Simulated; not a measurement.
## LiFeP, alloy series

Consider LiFeP (space group P4/nmm, No. 129; a = 3.646 Å, c = 5.822 Å; non-magnetic).

The other end (x = 1) is LiFeBi (space group P4/nmm, No. 129; ferromagnetic; a hypothetical phase, not in the database extracts checked): 17.64 Å³/atom, gap zero; this end may not be an ambient phase.

Bi replaces a fraction x of P; each row is one arrangement (x, atoms in the cell, starting space group or random), fully relaxed. At x = 0.5 the P4/nmm cell is ferromagnetic, while the Imma and Pmma cells were run as non-magnetic, so their energies differ by magnetic state as well as by arrangement.

Method: PBEsol, no SOC.

Notes on the quantities. mixing energy: to 0.01 eV only: unlike meshes or grids; against an end that may be hypothetical.

```tsv
case	volume per atom	mixing energy
base	12.90 Å³	–
x(Bi) = 0.5, 12 atoms, Imma	15.55 Å³	+0.09 eV/atom
x(Bi) = 0.5, 12 atoms, P4/nmm	15.57 Å³	+0.03 eV/atom
x(Bi) = 0.5, 12 atoms, Pmma	(withheld)	(withheld)
```

### Question
Estimate the withheld entries from the other rows.

### Answer

- x(Bi) = 0.5, 12 atoms, Pmma, volume per atom: 15.37 Å³
- x(Bi) = 0.5, 12 atoms, Pmma, mixing energy: +0.08 eV/atom

Other magnetic orders, which the real material may have, were not ruled out. Each cell is one ordered arrangement of few atoms, which overstates ordering effects compared with a random alloy. Spin-orbit coupling, missing from the scalar runs, can matter with Bi. No phonon test of stability was made. All cells were started with moments on Fe. The final runs of LiFeBi and the P4/nmm cell of Li2Fe2BiP are spin-polarised and ferromagnetic; those of LiFeP and the Imma and Pmma cells are non-magnetic, and a magnetic state of these two cells could lie lower. The zero or small gap of Li2Fe2BiP can change with the level of theory.
